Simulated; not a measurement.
Starting geometry of a relaxation of a model of amorphous hafnium silicate (Si$_{20}$O$_{47}$Hf$_{4}$), as a machine-learned potential (CHGNet) left it. It is a model cell: composition and starting density were chosen by hand, and all elements were melted together. Formal charges leave 2 electrons over.

```xyz
71
Lattice="10.1741 0.0000 0.0000 0.0000 10.1741 0.0000 0.0000 0.0000 10.1741" Properties=species:S:1:pos:R:3 pbc="T T T"
Si     8.1221     8.1902     5.4711
Si     3.1822     8.1228     1.4814
Si     2.9343     4.2735     5.2259
Si     9.2842     6.7359     1.2463
Si     9.6646     0.4901     6.4719
Si     9.5344     5.7166     4.0669
Si     8.5919     3.2497     5.8579
Si     5.4123     9.9604     0.4108
Si     4.6835     1.6368     8.2974
Si     2.3111     3.7030     8.1202
Si     9.6338     1.9644     1.4150
Si     2.2353     6.9862     4.2450
Si     0.5748     9.5042     1.9275
Si     4.4996     0.1605     5.4814
Si     1.7065     9.9192     4.7460
Si     5.8288     4.0340     4.7193
Si     1.9065     5.7290     0.1857
Si     9.7563     2.4035     8.5729
Si     5.2319     2.5844     1.8950
Si     2.2697     3.3893     2.2568
O      7.0218     5.3327     8.6656
O      5.9074     5.6492     4.7789
O      3.1291     7.3605     2.9412
O      1.0474     0.5033     6.0340
O      2.4473     4.7038     1.3352
O      1.1298     2.7389     8.7204
O      4.3106     0.7516     6.9885
O      9.9139     8.1203     1.8948
O      7.0092     3.4318     5.6647
O      4.4573     0.7409     9.6654
O      9.4031     4.2640     4.8685
O      1.8369     8.3138     5.0838
O     10.0365     0.4488     0.9693
O      8.8670     1.6310     5.5348
O      3.1767     5.9754     5.2263
O      6.5389     9.2378     9.6986
O      2.2540     3.7518     3.8530
O      0.6899    10.0897     3.4677
O      2.1961     5.1306     8.8720
O      0.8172     2.7329     1.8694
O      3.1661     0.4300     4.5439
O      3.7119     2.9535     8.4007
O      5.8363     3.4280     0.6628
O      9.5075     0.8971     8.0497
O      4.6346     8.8114     1.2698
O      7.6039     9.0512     4.1776
O      9.0992     9.1761     6.3202
O      9.0101     2.6390    10.0765
O      8.9134     3.4002     7.5282
O      8.0262     7.0265     0.2985
O      2.8190     7.0666     0.3101
O      5.0291     7.0637     8.1035
O      8.4622     1.9030     2.5171
O      5.8418     0.9466     1.7300
O      3.6055     2.4522     1.9831
O      4.6871     8.7184     5.5231
O      8.8858     6.8446     5.0195
O      8.9084     5.7600     2.5530
O      5.7549     0.8895     4.7497
O      5.9150     3.1949     3.2719
O      7.0449     7.6921     6.6254
O      2.0208     3.9177     6.5177
O      6.2124     2.2162     8.2599
O      4.3983     3.6051     5.4081
O      2.1033     9.3364     1.4142
O      0.3122     5.9995     0.3856
O      0.9449     6.0834     3.9057
Hf     5.1146     6.9582     6.1629
Hf     6.8576     7.3593     8.8355
Hf     7.1670     0.6587     3.4664
Hf     7.0873     3.5848     9.3357
```

Calculation: PBE, scalar-relativistic without spin-orbit coupling (plane waves to 420 eV, PAW). Sampling: the zone centre alone; Fermi-Dirac width 0.02 eV; no spin polarisation. The cell is held.

Bonds are counted up to Si-Si 2.60 Å, Si-O 1.92 Å, Si-Hf 2.89 Å, O-O 1.58 Å, O-Hf 2.65 Å, Hf-Hf 3.34 Å. Two cations that share two anions don't count as bonded, nor two that share one unless they lie closer than Si-Si 2.38 Å, Si-Hf 2.81 Å, Hf-Hf 3.25 Å.

### Question
What does the relaxation do?

### Answer
The energy falls by 26 meV/atom in 37 steps, and the largest force component goes from 0.79 to 0.030 eV/Å. Self-consistency was reached. Stress components of up to 2.8 GPa stay. Mean coordination at one set of cut-offs (metal atoms count anions alone where O, N, F or Cl are present): Si 4.00 to 4.00, O 2.11 to 2.09, Hf 4.75 to 4.75. A later run seeded with moments lost them.

### Question
Which 6 atoms move most, and how (Å, apart from the cell's own change and a common shift)?

### Answer

```csv
atom,dx,dy,dz
O36,-0.45,-1.02,-0.15
O43,-0.84,0.56,0.08
O54,0.08,0.89,-0.17
O52,0.22,-0.79,-0.33
Hf70,-0.32,-0.35,-0.76
Hf71,-0.44,-0.27,0.71
```
